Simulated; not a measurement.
A structure of Ir 2H with hex-I2 stacking, 14 layers (in a parent form that need not be the stable one) off equilibrium:

```xyz
14
Lattice="2.7488 0.0000 0.0000 -1.3744 2.3806 0.0000 0.0000 0.0000 31.1888" Properties=species:S:1:pos:R:3 pbc="T T T"
Ir     0.0000     0.0000     0.0000
Ir     0.0000     1.5870     2.2278
Ir     0.0000     0.0000     4.4555
Ir     0.0000     1.5870     6.6833
Ir     0.0000     0.0000     8.9111
Ir     0.0000     1.5870    11.1389
Ir     0.0000     3.1741    13.3666
Ir     0.0000     0.0000    15.5944
Ir     0.0000     3.1741    17.8222
Ir     0.0000     0.0000    20.0499
Ir     0.0000     3.1741    22.2777
Ir     0.0000     0.0000    24.5055
Ir     0.0000     3.1741    26.7333
Ir     0.0000     1.5870    28.9610
```

Level of theory: PBE (plane waves to 420 eV, PAW). Scalar-relativistic, without spin–orbit coupling. Its k-point mesh 27×27×3, Fermi–Dirac width 0.1 eV.

Q: What forces act on the atoms (eV/Å, in the order given), and what is the pressure?

A: 
| atom | Fx | Fy | Fz |
|---|---|---|---|
| Ir1 | 0.000 | 0.000 | -0.059 |
| Ir2 | 0.000 | 0.000 | 0.124 |
| Ir3 | 0.000 | 0.000 | 0.000 |
| Ir4 | 0.000 | 0.000 | -0.124 |
| Ir5 | 0.000 | 0.000 | 0.059 |
| Ir6 | 0.000 | 0.000 | 0.095 |
| Ir7 | 0.000 | 0.000 | -0.095 |
| Ir8 | 0.000 | 0.000 | -0.059 |
| Ir9 | 0.000 | 0.000 | 0.124 |
| Ir10 | 0.000 | 0.000 | 0.000 |
| Ir11 | 0.000 | 0.000 | -0.124 |
| Ir12 | 0.000 | 0.000 | 0.059 |
| Ir13 | 0.000 | 0.000 | 0.095 |
| Ir14 | 0.000 | 0.000 | -0.095 |

Pressure: -0.44 GPa.
